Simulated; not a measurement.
We consider cubic perovskite RbCaF3 (cubic form, which distorts at low temperature), described by r²SCAN (PAW).

Run with plane-wave cutoff 560 eV, 8×8×8 k mesh, Fermi–Dirac smearing 0.01 eV, scalar-relativistic PAW data made under PBE.

Energies at three volumes about the minimum:

```tsv
V (Å³/atom)	E − E_lowest (meV/atom)
17.261	1.25
17.613	0.00
17.966	1.16
```

Fit a parabola by hand: where is the minimum, what lattice constant follows, and what is the bulk modulus?

Slopes: (0.00 − 1.25)/(17.613 − 17.261) = -3.551 and (1.16 − 0.00)/(17.966 − 17.613) = 3.286 meV/Å³. Curvature E″ = 2 × (3.286 − (-3.551))/(17.966 − 17.261) = 19.396 meV/Å⁶. From the middle of the first interval, the slope vanishes at V0 = 17.4370 − (-3.551)/19.396 = 17.620 Å³/atom. B = V0 E″ = 17.620 × 19.396 meV/Å³ × 0.1602 GPa per meV/Å³ = 54.8 GPa. With 5 atoms in the cube, a = (5 × 17.620)^(1/3) = 4.450 Å. The full Birch–Murnaghan fit to all volumes gives V0 = 17.613 Å³/atom and B0 = 55.1 GPa.

Note: the relaxation could not lower the start's symmetry, so the cell can be a saddle point above a distorted one.
